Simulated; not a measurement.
# CsSnBr₃ (Pm-3m, No. 221, 5 atoms in the cell; start mp-27214)

Level of theory: r²SCAN (plane waves, PAW).

Numerical settings: plane-wave cutoff 560 eV, 6×6×6 k mesh, Fermi–Dirac smearing 0.01 eV, scalar-relativistic PAW data made under PBE.

Cell (relaxed at this level):

```
CsSnBr3
1.0
    5.82977     0.00000     0.00000
    0.00000     5.82977     0.00000
    0.00000     0.00000     5.82977
Cs Sn Br
1 1 3
Direct
  0.00000   0.00000   0.00000
  0.50000   0.50000   0.50000
  0.50000   0.00000   0.50000
  0.00000   0.50000   0.50000
  0.50000   0.50000   0.00000
```

* **band gap**: 0.65 eV (on the SCF k mesh)
* **Γ–Γ gap**: 5.78 eV
* **bulk modulus**: 22.0 GPa

Note: the relaxation could not lower the start's symmetry, so the cell can be a saddle point above a distorted one; the bulk modulus is −V dP/dV from two relaxed cells at ±2 % in volume.

Spin–orbit coupling is not included.

Computed values are for the static lattice.

A start named mp-… is a Materials Project structure, which need not be a measured phase.
